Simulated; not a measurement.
Gap of wurtzite InP, (11-20) cell, strained to AlAs (InP held in this type, which need not be the stable form; held in plane at the lattice of AlAs), on one geometry relaxed at PBE.

Values marked by level come from r2SCAN (plane waves to 500 eV, PAW); HSE06 (plane waves to 420 eV, PAW). Geometries and values that name no level are of the first. No spin–orbit coupling. Its k-point mesh 5×5×7, Fermi–Dirac width 0.01 eV. HSE06 ran on meshes of its own (3×3×5); its edges and gaps are taken over the mesh and over extra points off it, mostly where PBE has its edges.

```
level     gap (eV)
------  ----------
r2SCAN  (withheld)
HSE06         1.43
```

Problem. Complete the blanks.

Solution. 
- r2SCAN, gap (eV): 1.06
